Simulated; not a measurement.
We look at the formation energy of CoP3 (Im-3) from the elements. Reaction: Co (hcp) + 3 P (black phosphorus) → CoP3 (Im-3). Negative: the products are lower in energy. The value is per atom of the solid.

CoP3 (Im-3), 16 atoms in the cell; spin state with PBE: no moments, k-point mesh 6×6×6 on the run's own vectors.
```yaml
crystal:
  lattice:
    - [-3.81947, 3.81947, 3.81947]
    - [3.81947, -3.81947, 3.81947]
    - [3.81947, 3.81947, -3.81947]
  atoms:
    - { symbol: Co, position: [0.00000, 0.50000, 0.00000] }
    - { symbol: Co, position: [0.50000, 0.50000, 0.50000] }
    - { symbol: Co, position: [0.50000, 0.00000, 0.00000] }
    - { symbol: Co, position: [0.00000, 0.00000, 0.50000] }
    - { symbol: P, position: [0.65231, 0.50593, 0.85362] }
    - { symbol: P, position: [0.34769, 0.49407, 0.14638] }
    - { symbol: P, position: [0.65231, 0.79868, 0.14638] }
    - { symbol: P, position: [0.34769, 0.20132, 0.85362] }
    - { symbol: P, position: [0.85362, 0.65231, 0.50593] }
    - { symbol: P, position: [0.14638, 0.34769, 0.49407] }
    - { symbol: P, position: [0.14638, 0.65231, 0.79868] }
    - { symbol: P, position: [0.85362, 0.34769, 0.20132] }
    - { symbol: P, position: [0.50593, 0.85362, 0.65231] }
    - { symbol: P, position: [0.49407, 0.14638, 0.34769] }
    - { symbol: P, position: [0.79868, 0.14638, 0.65231] }
    - { symbol: P, position: [0.20132, 0.85362, 0.34769] }
```

Co (hcp, P6₃/mmc), 2 atoms in the cell; spin state with PBE: parallel moments, net moment 3.2 μB a cell, k-point mesh 30×30×16 on the run's own vectors. Conventional cell: a = b = 2.4691 Å, c = 3.9960 Å, α = β = 90.00°, γ = 120.00°.

P (black phosphorus, Cmce), 4 atoms in the cell, k-point mesh 10×8×10 on the run's own vectors. Conventional cell: a = 3.3227 Å, b = 10.1944 Å, c = 4.1607 Å, α = 90.00°, β = 90.00°, γ = 90.00°.

Plane-wave PAW calculations with the program, its default PAW set, cutoff 420 eV, 500 eV for r2SCAN. The structures are at rest with PBE+D3(BJ); other levels are single points on them. Neutral cells; Fermi-Dirac smearing of at most 0.10 eV in the solids, energies taken to zero width. The lattices are those relaxed with PBE+D3(BJ), so at other levels the solids can be strained, which adds to the spread. A dispersion term (D3(BJ), or D4 for r2SCAN) was computed beside these levels and is taken off wherever the name lacks it. No zero-point or thermal terms. No structure search was made; lower ones may exist. Spin states are those reached from the starting moments, not proven ground states. The state moves with the level: Co (hcp) has a net moment of 3.5 μB with r2SCAN and 3.2 μB with PBE.

Problem. What value does PBE+D3(BJ) give?

Solution. -0.61 eV/atom, for Co (hcp) + 3 P (black phosphorus) → CoP3 (Im-3).

Problem. How does the value move with the functional?

Solution. 
```csv
Level,value (eV/atom),less PBE+D3(BJ)
PBE,-0.56,0.05
r2SCAN,-0.55,0.06
```

The levels shown span 0.06 eV/atom, from PBE+D3(BJ) (-0.61) to r2SCAN (-0.55).
